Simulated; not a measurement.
Consider a (001) superlattice of 6 layers of MgO and 6 of ZnO (both in the rock salt type), in-plane lattice that of ZnO strained by +2 %; the cell holds Mg6O12Zn6 (ZnO held in this type, which need not be the stable form). Offsets are the edge of ZnO less that of MgO.

Levels used, each named beside its values: PBE (plane waves to 420 eV, PAW); HSE06 (plane waves to 420 eV, PAW); HSE06 with spin-orbit coupling (plane waves to 420 eV, PAW). Geometries and values that name no level are of the first. Values not marked SOC have no spin–orbit coupling; PBE gaps are too small against experiment. Its k-point mesh 8×8×1, Fermi–Dirac width 0.01 eV. HSE06 ran on meshes of its own (5×5×1, 6×6×5); its edges and gaps are taken over the mesh and over extra points off it, mostly where PBE has its edges.

### Question
Predict its period, gap and band alignment.

### Answer
```
Item                                                                                     Result
------------------------------------------------------------------------  ---------------------
period                                                                                  25.13 Å
in-plane lattice vector                                                                 3.123 Å
strain of bulk MgO held on this lattice, in plane and along the normal    +3.83 %, then -2.31 %
strain of bulk ZnO held on this lattice, in plane and along the normal    +2.00 %, then -2.39 %
PBE gap of the superlattice over the mesh and listed points off it                      1.38 eV
HSE06 gap of the superlattice over the mesh and listed points off it                    3.04 eV
HSE06+SOC gap of the superlattice over the mesh and listed points off it                3.03 eV
valence offset, ZnO less MgO (PBE)                                                     +0.93 eV
valence offset, ZnO less MgO (HSE06 edges on the PBE line-up)                          +0.87 eV
```
